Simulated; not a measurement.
An input (r2SCAN, without spin-orbit coupling):

Input:
```yaml
crystal:
  lattice:
    - [3.7642279814, 0, 0]
    - [-1.8821139907, 3.2599170575, 0]
    - [0, 0, 2.8245352205]
  atoms:
    - { symbol: W, position: [0, 0, 0] }
    - { symbol: Ru, position: [0.3333333333, 0.6666666667, 0.5] }
basis: { ecutwfc: 500, ecutrho_ratio: 4, xc_grid: 4, fft_grid_basis: typed }
kpoints: { mp_grid: { grid: [14, 14, 16] } }
hamiltonian:
  xc: r2scan
  dispersion: none
  pseudopotentials: { kind: paw }
scf: { occupations: { method: fermi_dirac, width: 0.05 }, convergence: { dr2_threshold: 0.0000000002 } }
output: { forces: true, stress: true }
checkpoint: { write: state.ck, write_every: 1000 }
```

Q: Which symmetry and how many k-points will the program report, and about how many plane waves at Γ?

A: Space group P-6m2 (ITA 187) with 12 operations, k-points 216 of 3136, and 875 plane waves at Γ.

Stability against distortions was not tested. The final runs are not spin-polarised. The cell was made from WC by this change: C → Ru; the result is a model cell, its experimental status unchecked. RuW changed shape or symmetry markedly on relaxing and may have left the parent's structure type.
